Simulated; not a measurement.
Results of PBE-D4 (PAW) for Cd(OH)₂ (P-3m1, No. 164; cell taken from a computed entry).

Run with plane-wave cutoff 500 eV, scalar-relativistic PAW data made under PBE.

Computed at the level's own relaxed cell.

Task: Predict the volume per atom, equilibrium lattice constant a and c axis length.

Result: 
- volume per atom = 10.03 Å³/atom
- equilibrium lattice constant a = 3.547 Å
- c axis length = 4.605 Å

Note: the relaxation could not lower the start's symmetry, so the cell can be a saddle point above a distorted one.
